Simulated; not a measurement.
Starting geometry of a relaxation of a model of amorphous C64, as a relaxation without the moments of this run left it. It is a model cell: composition and starting density were chosen by hand, and all elements were melted together.

```
C
1.0
    8.41779     0.00000     0.00000
    0.00000     8.41779     0.00000
    0.00000     0.00000     8.41779
C
64
Direct
  0.35102   0.04625   0.57677
  0.93508   0.98495   0.45517
  0.96921   0.88317   0.32697
  0.78455   0.75595   0.48936
  0.86482   0.66817   0.87701
  0.97084   0.23578   0.60051
  0.45577   0.56759   0.72907
  0.30564   0.14929   0.29114
  0.84549   0.89158   0.56644
  0.14867   0.16315   0.21701
  0.53528   0.47281   0.30947
  0.06171   0.37107   0.62672
  0.40781   0.41345   0.80157
  0.56462   0.94094   0.20628
  0.73461   0.05725   0.94116
  0.39440   0.48927   0.20348
  0.46569   0.56930   0.05893
  0.26451   0.79018   0.04433
  0.47738   0.45458   0.46289
  0.62151   0.32424   0.97046
  0.41367   0.18968   0.17445
  0.86117   0.21780   0.73008
  0.24170   0.95607   0.99169
  0.72469   0.89382   0.98102
  0.84044   0.46866   0.28323
  0.32221   0.30188   0.71681
  0.63581   0.16352   0.01424
  0.46679   0.40488   0.97243
  0.31380   0.99651   0.84459
  0.98751   0.45807   0.75290
  0.38502   0.85814   0.76446
  0.51432   0.83325   0.49272
  0.06744   0.89228   0.19554
  0.15273   0.74910   0.16179
  0.12146   0.60473   0.25098
  0.80138   0.81761   0.85156
  0.62188   0.70514   0.51839
  0.37250   0.68688   0.97760
  0.22725   0.37821   0.58325
  0.37304   0.33535   0.10465
  0.13835   0.02454   0.11104
  0.64492   0.63395   0.09881
  0.89662   0.73468   0.36118
  0.64982   0.82313   0.11058
  0.75320   0.41656   0.92549
  0.30090   0.43795   0.45318
  0.37882   0.06204   0.41257
  0.00187   0.61273   0.79950
  0.31306   0.12563   0.72338
  0.98112   0.13982   0.46535
  0.49682   0.94100   0.36067
  0.41328   0.89398   0.61038
  0.75886   0.57633   0.96996
  0.90363   0.32389   0.27374
  0.80475   0.07721   0.79076
  0.67691   0.52587   0.24608
  0.95615   0.59507   0.30449
  0.53124   0.56342   0.57831
  0.25115   0.51601   0.30449
  0.54191   0.09581   0.13364
  0.01069   0.21508   0.30900
  0.86119   0.36137   0.81275
  0.82466   0.92407   0.72690
  0.41519   0.70583   0.81969
```

Level of theory: PBE, scalar-relativistic without spin-orbit coupling (plane waves to 420 eV, PAW). Sampling: one k-point at (1/4, 1/4, 1/4); Fermi-Dirac width 0.01 eV; collinear spin, started from moments on atoms (at the end a net moment of 0.0 μB, with unpaired spins of both signs, a broken-symmetry state; no other order was tried). One k-point is coarse where levels lie close to the Fermi energy, as here: forces can move by some tenths of an eV/Å on a denser mesh. The cell is held.

Bonds are counted up to C-C 1.74 Å.

Task: What does the relaxation do?

Result: The energy falls by 0 meV/atom in 5 steps, and the largest force component goes from 0.31 to 0.012 eV/Å. Self-consistency was reached. Stress components of up to 10.6 GPa stay. Mean coordination at one set of cut-offs (metal atoms count anions alone where O, N, F or Cl are present): C 3.03 to 3.03.
